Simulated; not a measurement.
The work function (top / bottom face where they differ) in a series of structures.

Cell A: a slab of TiC (rock salt, Fm-3m) cut along (111), 13 atoms, hexagonal cell of 3.06 Å (8.1 Å²), symmetry P-3m1, 14.7 Å thick under 16 Å of vacuum, in-plane vectors held at the crystal's; planes from bottom to top: Ti | C | Ti | C | Ti | C | Ti | C | Ti | C | Ti | C | Ti; all atoms within 0.5 Å of the crystal's sites, so no reconstruction; spin state with PBE: parallel moments, net moment 2.7 μB a cell, k-point mesh 11×11×1.
```
CELL_PARAMETERS angstrom
      3.06349     0.00000     0.00000
     -1.53174     2.65306     0.00000
      0.00000     0.00000    31.00796
ATOMIC_POSITIONS crystal
  Ti 0.00233 0.00558 0.26325
  C  0.66901 0.33894 0.29681
  Ti 0.33567 0.67228 0.34148
  C  0.00237 0.00569 0.37926
  Ti 0.66900 0.33905 0.42054
  C  0.33570 0.67248 0.45996
  Ti 0.00236 0.00585 0.50019
  C  0.66906 0.33925 0.54042
  Ti 0.33573 0.67260 0.57985
  C  0.00245 0.00599 0.62114
  Ti 0.66911 0.33932 0.65892
  C  0.33580 0.67267 0.70360
  Ti 0.00246 0.00600 0.73715
```

Cell B: a slab of ZrC (rock salt, Fm-3m) cut along (111), 13 atoms, hexagonal cell of 3.33 Å (9.6 Å²), symmetry P-3m1, 16.0 Å thick under 16 Å of vacuum, in-plane vectors held at the crystal's; planes from bottom to top: Zr | C | Zr | C | Zr | C | Zr | C | Zr | C | Zr | C | Zr; all atoms within 0.5 Å of the crystal's sites, so no reconstruction; spin state with PBE: parallel moments, net moment 2.6 μB a cell, k-point mesh 10×10×1.
```xyz
13
Lattice="3.3302 0.0000 0.0000 -1.6651 2.8840 0.0000 0.0000 0.0000 32.3145" Properties=species:S:1:pos:R:3 pbc="T T T"
Zr    -0.0016     0.0154     8.1587
C      1.6635     0.9768     9.2961
Zr    -0.0017     1.9381    10.8013
C     -0.0016     0.0155    12.0788
Zr     1.6635     0.9769    13.4724
C     -0.0018     1.9383    14.8043
Zr    -0.0018     0.0156    16.1635
C      1.6633     0.9770    17.5220
Zr    -0.0017     1.9381    18.8546
C     -0.0015     0.0154    20.2477
Zr     1.6637     0.9767    21.5257
C     -0.0014     1.9379    23.0307
Zr    -0.0013     0.0152    24.1683
```

Cell C: a slab of NbC (rock salt, Fm-3m) cut along (100), 10 atoms, square cell of 3.17 Å (10.1 Å²), symmetry P4/mmm, 9.1 Å thick under 16 Å of vacuum, in-plane vectors held at the crystal's; planes from bottom to top: NbC × 5; all atoms within 0.5 Å of the crystal's sites, so no reconstruction; spin state with PBE: no moments, k-point mesh 9×9×1.
```
CELL_PARAMETERS angstrom
      3.17149     0.00000     0.00000
      0.00000     3.17149     0.00000
      0.00000     0.00000    24.97032
ATOMIC_POSITIONS crystal
  Nb 0.00000 0.00000 0.32571
  C  0.50000 0.50000 0.31853
  Nb 0.50000 0.50000 0.41060
  C  0.00000 0.00000 0.40970
  Nb 0.00000 0.00000 0.50000
  C  0.50000 0.50000 0.50000
  Nb 0.50000 0.50000 0.58940
  C  0.00000 0.00000 0.59030
  Nb 0.00000 0.00000 0.67429
  C  0.50000 0.50000 0.68147
```

Cell D: a slab of NbC (rock salt, Fm-3m) cut along (111), 13 atoms, hexagonal cell of 3.17 Å (8.7 Å²), symmetry P-3m1, 15.3 Å thick under 16 Å of vacuum, in-plane vectors held at the crystal's; planes from bottom to top: Nb | C | Nb | C | Nb | C | Nb | C | Nb | C | Nb | C | Nb; all atoms within 0.5 Å of the crystal's sites, so no reconstruction; spin state with PBE: no moments, k-point mesh 11×11×1.
```
CELL_PARAMETERS angstrom
      3.17149     0.00000     0.00000
     -1.58574     2.74659     0.00000
      0.00000     0.00000    31.53705
ATOMIC_POSITIONS crystal
  Nb 0.00000 0.00000 0.25792
  C  0.66667 0.33333 0.29259
  Nb 0.33333 0.66667 0.33540
  C  0.00000 0.00000 0.37675
  Nb 0.66667 0.33333 0.41847
  C  0.33333 0.66667 0.45845
  Nb 0.00000 0.00000 0.50000
  C  0.66667 0.33333 0.54155
  Nb 0.33333 0.66667 0.58153
  C  0.00000 0.00000 0.62325
  Nb 0.66667 0.33333 0.66460
  C  0.33333 0.66667 0.70741
  Nb 0.00000 0.00000 0.74208
```

Computed with an electronic-structure code (plane waves, PAW), its PAW set soft_1, cutoff 420 eV. The structures are at rest with PBE, within the held lattices. Neutral cells; Fermi-Dirac smearing of at most 0.05 eV in the solids, energies taken to zero width. The structures are the rest points that the relaxations reached, not proven lowest. No search over spin orders was made beyond those shown. Values are for these cell sizes. The runs are scalar-relativistic, without spin-orbit coupling. A dispersion term ran beside these levels; it doesn't touch the electrons. Vacuum level less Fermi level; the slabs are metallic.

**Question.** Give the work function (top / bottom face where they differ) (eV) at the level PBE, cell by cell.

**Answer.** 
```json
[
 {"system": "A", "PBE": "3.83"},
 {"system": "B", "PBE": "3.80"},
 {"system": "C", "PBE": "3.68"},
 {"system": "D", "PBE": "4.40"}
]
```

With PBE the top face's value is lowest for C and highest for D.

The program is an electronic-structure code.
